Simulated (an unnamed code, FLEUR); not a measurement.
An unnamed-code input for a self-consistent single point of NaMg6Si (Amm2, 8 atoms in the cell) (DFT, PBEsol, plane waves, PAW files made with PBE):

Unnamed-code input:
```yaml
crystal:
  lattice:
    - [5.019200, 0.000000, 0.000000]
    - [0.000000, 3.169275, 5.557705]
    - [0.000000, -3.169275, 5.557705]
  atoms:
    - { symbol: Na, position_ang: [2.509600, 0.000000, 7.413089] }
    - { symbol: Mg, position_ang: [2.509600, 1.594335, 4.629791] }
    - { symbol: Mg, position_ang: [2.509600, -1.594335, 4.629791] }
    - { symbol: Mg, position_ang: [0.000000, 1.618612, 6.496735] }
    - { symbol: Mg, position_ang: [0.000000, -1.618612, 6.496735] }
    - { symbol: Mg, position_ang: [0.000000, -0.000000, 3.685536] }
    - { symbol: Mg, position_ang: [0.000000, -0.000000, 9.280700] }
    - { symbol: Si, position_ang: [2.509600, -0.000000, 1.829374] }
kpoints:
  mp_grid: { grid: [4, 3, 3] }
hamiltonian:
  xc: pbesol
  pseudopotentials: { paw: { folder: ./paw }, kind: paw }
scf:
  occupations: { method: gaussian, width: 0.01 Ry }
output:
  forces: true
  eigenvalues: true
  stress: true
```

Task: Give the FLEUR input for the same structure, mesh, smearing and functional.

Result: One input that does it (others would too):

Input of the input generator:

```
NaMg6Si FLAPW
&input film=f /
9.4849133647 0.0000000000 0.0000000000
0.0000000000 5.9890617636 10.5025403315
0.0000000000 -5.9890617636 10.5025403315
1.0
1.0 1.0 1.0

8
11 0.5000000000 0.6669200000 0.6669200000
12 0.5000000000 0.6680500000 0.1649900000
12 0.5000000000 0.1649900000 0.6680500000
12 -0.0000000000 0.8398400000 0.3291200000
12 0.0000000000 0.3291200000 0.8398400000
12 -0.0000000000 0.3315700000 0.3315700000
12 0.0000000000 0.8349400000 0.8349400000
14 0.5000000000 0.1645800000 0.1645800000

&comp jspins=1 /
&exco xctyp='PBEs' /
&kpt div1=4 div2=3 div3=3 gamma=t /
&end /
```

```xml
<?xml version="1.0" encoding="UTF-8" standalone="no"?>
<fleurInput fleurInputVersion="0.39">
   <comment>
      NaMg6Si FLAPW                                                                                       
   </comment>
   <calculationSetup>
      <cutoffs Kmax="3.8" Gmax="11.4" GmaxXC="11.4" numbands="0"/>
      <scfLoop itmax="80" minDistance="0.00001" maxIterBroyd="40" imix="Anderson" alpha="0.05" precondParam="0.0" spinf="2.0"/>
      <coreElectrons ctail="T" frcor="F" kcrel="0" coretail_lmax="0"/>
      <xcFunctional name="PBEs" relativisticCorrections="F"/>
      <magnetism jspins="1"/>
      <soc l_soc="F" theta="0.0" phi="0.0" spav="F"/>
      <expertModes spex="0" secvar="F"/>
      <geometryOptimization l_f="T" forcealpha="1.0" forcemix="BFGS" epsdisp="0.00001" epsforce="0.00001"/>
      <ldaU l_linMix="F" mixParam="0.05" spinf="1.0"/>
   </calculationSetup>
   <cell>
      <bzIntegration valenceElectrons="73.0" mode="gauss" fermiSmearingEnergy="0.00499791">
         <kPointListSelection listName="default-1"/>
         <!-- k-points included here -->
         <xi:include xmlns:xi="http://www.w3.org/2001/XInclude" href="kpts.xml"> </xi:include>
      </bzIntegration>
      <!-- symmetry operations included here -->
      <xi:include xmlns:xi="http://www.w3.org/2001/XInclude" href="sym.xml"> </xi:include>
      <bulkLattice scale="1.0">
         <bravaisMatrix>
            <row-1>    9.4849133647000006     0.0000000000000000     0.0000000000000000</row-1>
            <row-2>    0.0000000000000000     5.9890617635999996    10.5025403315000005</row-2>
            <row-3>    0.0000000000000000    -5.9890617635999996    10.5025403315000005</row-3>
         </bravaisMatrix>
      </bulkLattice>
   </cell>
   <atomSpecies>
      <species name="Sodium (Na)" element="Na" atomicNumber="11">
         <mtSphere radius="2.63" gridPoints="925" logIncrement="0.012"/>
         <atomicCutoffs lmax="10" lnonsphr="8"/>
         <electronConfig flipSpins="F">
            <coreConfig>(1s1/2)</coreConfig>
            <valenceConfig>(2s1/2) (2p1/2) (2p3/2) (3s1/2)</valenceConfig>
            <stateOccupation state="(3s1/2)" spinUp="0.5" spinDown="0.5"/>
         </electronConfig>
         <energyParameters s="3" p="3" d="3" f="4"/>
         <lo type="SCLO" l="0" n="2" eDeriv="0"/>
         <lo type="SCLO" l="1" n="2" eDeriv="0"/>
      </species>
      <species name="Magnesium (Mg)" element="Mg" atomicNumber="12">
         <mtSphere radius="2.63" gridPoints="925" logIncrement="0.013"/>
         <atomicCutoffs lmax="10" lnonsphr="8"/>
         <electronConfig flipSpins="F">
            <coreConfig>(1s1/2)</coreConfig>
            <valenceConfig>(2s1/2) (2p1/2) (2p3/2) (3s1/2)</valenceConfig>
         </electronConfig>
         <energyParameters s="3" p="3" d="3" f="4"/>
         <lo type="SCLO" l="0" n="2" eDeriv="0"/>
         <lo type="SCLO" l="1" n="2" eDeriv="0"/>
      </species>
      <species name="Silicon (Si)" element="Si" atomicNumber="14">
         <mtSphere radius="2.63" gridPoints="925" logIncrement="0.013"/>
         <atomicCutoffs lmax="10" lnonsphr="8"/>
         <electronConfig flipSpins="F">
            <coreConfig>(1s1/2) (2s1/2) (2p1/2) (2p3/2)</coreConfig>
            <valenceConfig>(3s1/2) (3p1/2) (3p3/2)</valenceConfig>
            <stateOccupation state="(3p1/2)" spinUp="0.3333333333333" spinDown="0.3333333333333"/>
            <stateOccupation state="(3p3/2)" spinUp="0.6666666666667" spinDown="0.6666666666667"/>
         </electronConfig>
         <energyParameters s="3" p="3" d="3" f="4"/>
      </species>
   </atomSpecies>
   <atomGroups>
      <atomGroup species="Sodium (Na)">
         <relPos label="                   1">1.000/2.000 -.3330800000 -.3330800000</relPos>
         <force calculate="T" relaxXYZ="TTT"/>
      </atomGroup>
      <atomGroup species="Magnesium (Mg)">
         <relPos label="                   2">1.000/2.000 -.3319500000 .1649900000</relPos>
         <relPos label="                   3">1.000/2.000 .1649900000 -.3319500000</relPos>
         <force calculate="T" relaxXYZ="TTT"/>
      </atomGroup>
      <atomGroup species="Magnesium (Mg)">
         <relPos label="                   4">.0000000000 -.1601600000 .3291200000</relPos>
         <relPos label="                   5">.0000000000 .3291200000 -.1601600000</relPos>
         <force calculate="T" relaxXYZ="TTT"/>
      </atomGroup>
      <atomGroup species="Magnesium (Mg)">
         <relPos label="                   6">.0000000000 .3315700000 .3315700000</relPos>
         <force calculate="T" relaxXYZ="TTT"/>
      </atomGroup>
      <atomGroup species="Magnesium (Mg)">
         <relPos label="                   7">.0000000000 -.1650600000 -.1650600000</relPos>
         <force calculate="T" relaxXYZ="TTT"/>
      </atomGroup>
      <atomGroup species="Silicon (Si)">
         <relPos label="                   8">1.000/2.000 .1645800000 .1645800000</relPos>
         <force calculate="T" relaxXYZ="TTT"/>
      </atomGroup>
   </atomGroups>
   <output dos="F" band="F" slice="F">
      <checks vchk="F" cdinf="F"/>
      <bandDOS minEnergy="-.5*Htr" maxEnergy="0.5*Htr" sigma="0.015" storeEVData="T"/>
      <vacuumDOS vacdos="F" integ="F" star="F" nstars="0" locx1="0.0" locy1="0.0" locx2="0.0" locy2="0.0" nstm="0" tworkf="0.0"/>
      <unfoldingBand unfoldBand="F" supercellX="1" supercellY="1" supercellZ="1"/>
      <plotting iplot="0" polar="F">
         <plot TwoD="T" vec1="  1.0  0.0  0.0" vec2="  0.0  1.0  0.0" vec3="  0.0  0.0  1.0" zero="  0.0  0.0  0.0" file="plot"/>
      </plotting>
      <chargeDensitySlicing numkpt="0" minEigenval="0.0" maxEigenval="0.0" nnne="0" pallst="F"/>
      <specialOutput eonly="F"/>
      <magneticCircularDichroism mcd="F" energyLo="-10.0" energyUp="0.0"/>
   </output>
  <!-- We include the file relax.xml here to enable relaxations (see documentation) -->
  <xi:include xmlns:xi="http://www.w3.org/2001/XInclude" href="relax.xml"> <xi:fallback/> </xi:include>
</fleurInput>
```

Basis, cutoffs, solver keys and any potentials are the target program's own. This input uses DFT, PBEsol, all-electron FLAPW (FLEUR), scalar-relativistic valence. The width in Ry is rounded to four decimals.

The starting cell comes from a database of computed structures (which also holds hypothetical and non-ambient phases and stackings), without a prior relaxation at this level.
